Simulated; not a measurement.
The parent structure is ZnSiP2 in the chalcopyrite structure (space group I-42d, No. 122).

```
CELL_PARAMETERS angstrom
     -2.70926     2.70926     5.26983
      2.70926    -2.70926     5.26983
      2.70926     2.70926    -5.26983
ATOMIC_POSITIONS crystal
  Zn 0.00000 0.00000 0.00000
  Zn 0.75000 0.25000 0.50000
  Si 0.50000 0.50000 0.00000
  Si 0.25000 0.75000 0.50000
  P  0.87500 0.85768 0.48268
  P  0.14232 0.62500 0.01732
  P  0.37500 0.39232 0.51732
  P  0.60768 0.12500 0.98268
```

Cartesian axes are those of the cell as printed.

The values are results of PBE (PAW, no spin-orbit coupling), not measurements.

Modification: tensor shear ε_xz = +0.40 % (engineering shear γ = 0.0080), atoms relaxed at fixed cell.

Problem. Predict the stress tensor and what it implies for the stiffness.

Solution. Stress of the strained cell less that of the base (GPa, compression positive):
```
   0.00    0.00   -0.56
   0.00    0.00    0.00
  -0.56    0.00    0.00
```

Then −Δσ/γ with γ = 2ε = 0.0080 gives relaxed-ion elastic constants: C55 ≈ 70 GPa.

Stability against distortions was not tested.
